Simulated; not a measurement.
Functionals compared on Br on the 1x1 (100) surface of beta Ga2O3 (cut with top plane Ga + 2 O), one in a 2x1 cell, started at the site 'top Ga', in the program (plane waves, PAW). The structure was relaxed with PBE; the other rows are single points on it, each with its references at the same level. Cutoff 420 eV. The points keep PBE's geometry, so the relaxation of a polaron and the settling of charge on one site are left out.

Host crystal: beta Ga2O3, with a band gap (PBE, scalar-relativistic without spin-orbit coupling).

Set-up: 41 atoms, 10.2 Å thick at the start under the adsorbate (thin: gaps and levels are the slab's own); mesh 3x4x1; 0.01 eV smearing; dipole correction on; 20 atoms held, the rest relaxed; symmetry of the start imposed; spin-polarised, ending with about 1.0 μB a cell, a value that depends on the mesh; orders that need a larger cell were not tried, no spin-orbit, no U, no dispersion correction. The slab shows no gap over 0.04 eV on its mesh. At the end it is bonded to Ga. In PBE this state lies 0.08 eV over the lowest of the starts that converged ('top O', where the adsorbate is not bonded to the surface). These notes are the PBE run's. Adsorption energies are against ½ Br2(g). A negative adsorption energy means that the adsorbate is more stable on the surface than in its reference.

| functional | adsorption energy (eV) | rough cost of the single point |
|---|---|---|
| PBE | 0.91 | – |
| RPBE | 1.00 | around 14 core-minutes (rough) |

The program is a first-principles code.
